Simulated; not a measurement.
A periodic model of amorphous Si$_{24}$O$_{47}$H$_{2}$:

```xyz
73
Lattice="10.2764 0.0000 0.0000 0.0000 10.2764 0.0000 0.0000 0.0000 10.2764" Properties=species:S:1:pos:R:3 pbc="T T T"
Si     9.8484     6.4975     0.8646
Si    10.2370     5.3724     8.2622
Si     8.0534     0.4374     3.1744
Si     3.2498     9.6345     5.4994
Si     8.4062     3.9024     1.3383
Si     4.1369     2.3439     4.7162
Si     5.8367     2.1812     2.0775
Si     7.8855     9.4599     7.5154
Si     2.9978     5.0850     4.2657
Si     2.7437     9.4798     8.4485
Si     1.5320     0.4232     3.9549
Si     3.5571     7.4381     0.1461
Si     5.9711     7.1468     8.3710
Si     7.4490     4.5576     7.5044
Si     1.6349     3.1412     9.4202
Si     8.1579     7.9526     4.8568
Si     5.1213     7.2614     5.3044
Si     2.2159     5.0555     1.2630
Si     0.0229     5.6841     5.2144
Si     4.1868     1.5326     9.6616
Si     9.7012     2.7812     3.9399
Si     6.0913     1.6681     7.2092
Si     0.1917     0.4040     8.9348
Si    10.2461     9.5593     1.5184
O      4.9618     2.6435     3.3785
O      4.2519     8.5984     4.8025
O      0.7961     1.8511     4.1174
O      1.2540     4.4107     8.4756
O      5.1775     7.2535     6.9221
O      3.0147     4.8116     2.6718
O      6.9456     0.3403     6.8094
O      7.3866     5.1552     5.9793
O      1.5664     5.7537     4.6811
O      0.0918     6.0765     6.7966
O      3.1538     2.6494     9.0637
O      8.9814     0.0333     8.3875
O      6.9298     3.0249     7.4158
O     10.0453     6.4395     9.4999
O      3.2230     0.8606     4.4532
O      9.0735     0.3547     1.9034
O      1.2002     9.9097     2.5927
O      8.5440     8.5623     6.3195
O      6.6439     5.6415     8.3987
O      6.8927     3.3912     1.7645
O      8.5509     5.5459     1.2625
O      1.6645     3.5866     0.7179
O      0.8744     5.9180     1.6361
O      9.2896     6.7901     4.5011
O      5.4294     1.3849     8.6458
O      3.1248     5.7432     0.1315
O      5.0928     7.3023     9.6851
O      7.0735     8.3889     8.4279
O      8.4920     1.6835     4.2012
O      4.7979     1.8927     0.8600
O      3.6164     9.8084     7.0442
O      3.3868     0.1199     9.6544
O      9.6755     8.0300     1.4406
O      6.6207     7.4112     4.6793
O      2.7213     7.9548     8.9151
O      8.9295     4.4084     8.1540
O      0.4852     1.9982     9.1386
O      5.0210     1.9048     5.9810
O      6.5899     0.7994     2.5543
O      1.2963    10.0588     7.9287
O      1.6440     9.5340     5.1170
O      8.2057     9.2603     3.8660
O      9.7739     4.0936     4.9410
O      9.4981     3.3634     2.4486
O      3.1541     3.5953     5.0064
O      0.5025     9.9489     0.0669
O      4.2802     5.9852     4.7268
H      7.7387     4.5714     5.2909
H      8.7362     3.2875     0.0494
```

These are PBE, scalar-relativistic without spin-orbit coupling (plane waves to 420 eV, PAW) values and carry that method's errors. The usual formal charges leave 4 electrons over, so the level spacing at the Fermi energy parts defect or band states and needn't be the band gap.

Preparation: random packing, a CHGNet melt and quench, and a DFT relaxation. O atoms were pushed apart under 1.9 Å during the dynamics, to hinder bonds among them. The hot cell started wider than the set density and was brought back towards it in steps. It is the lowest in DFT energy of 4 quenches. It is a model cell: composition and starting density were chosen by hand, and all elements were melted together. No dispersion term was used. Its density started from a set value of 2.19 and ended at 2.19 g/cm³. The quench (nominally 670 K/ps over its main leg) was far faster than any real one, so the model tends to hold more defects than a real film. Values belong to this one cell and scatter from quench to quench. The volume was held where the preparation left it, at a PBE pressure of -0.9 GPa (tension). Stress components on the final sampling reach 2.9 GPa. On a 2×2×2 Γ-centred mesh force components of up to 0.26 eV/Å stay, since the relaxation ran on the zone centre alone.

Neighbours within Si-Si 2.60 Å, Si-O 1.98 Å, Si-H 1.70 Å, O-O 1.58 Å, O-H 1.16 Å, H-H 0.90 Å count as bonded. Two cations that share two anions don't count as bonded, nor two that share one unless they lie closer than Si-Si 2.38 Å.

### Question
Give the coordination numbers, mean bond lengths and angles.

### Answer

| Quantity | Value |
|---|---|
| Mean coordination of Si by anions | 3.92 (2 with 3, 22 with 4) |
| Mean coordination of O | 2.02 (46 with 2, 1 with 3) |
| Mean coordination of H | 1.00 (2 with 1) |
| Mean Si-O bond | 1.644 Å (spread 0.042 Å, 94 counted) |
| Bond angle at Si | mean 109.2°, spread 5.7° |
| Bond angle at O | mean 140.0°, spread 15.3° |

### Question
Which atoms depart from the most common coordination of their element?

### Answer
Si12 has 3 (O51 1.71 Å, O50 1.75 Å, O59 1.80 Å); Si5 has 3 O neighbours too, but H73 is bonded to it as a fourth; O39 has 3 (Si6 1.76 Å, Si11 1.82 Å, Si4 1.83 Å).

### Question
List the pairs of like atoms that count as bonded by the rules above.

### Answer
There are none by these rules.
